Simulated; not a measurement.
## 4 layers of TaSe2, started at antiparallel, shifted by (1/3,2/3) (TaSe2 trigonal-prismatic (1H); facing Se atop Se, which symmetry holds and which is mostly a maximum against sliding)

The numbers are results of PBE+D3(BJ) (plane waves to 420 eV, PAW), not measurements. No spin–orbit coupling; the runs are not spin-polarised. Its k-point mesh 15×15×1, Fermi–Dirac width 0.05 eV. A dipole correction is on.

| Item | Result |
|---|---|
| gap between facing atomic planes | 3.46, 3.46, 3.46 Å |
| step of the vacuum level across the stack (top less bottom) | 0.00 eV |
| work functions of the lower and upper faces | 5.40 and 5.40 eV |

```
CELL_PARAMETERS angstrom
      3.43743     0.00000     0.00000
     -1.71871     2.97690     0.00000
      0.00000     0.00000    40.74000
ATOMIC_POSITIONS crystal
  Se 0.66667 0.33333 0.20774
  Ta 0.33333 0.66667 0.24915
  Se 0.66667 0.33333 0.29018
  Se 0.66667 0.33333 0.37518
  Ta 0.00000 0.00000 0.41635
  Se 0.66667 0.33333 0.45750
  Se 0.66667 0.33333 0.54250
  Ta 0.33333 0.66667 0.58365
  Se 0.66667 0.33333 0.62482
  Se 0.66667 0.33333 0.70982
  Ta 0.00000 0.00000 0.75085
  Se 0.66667 0.33333 0.79226
```
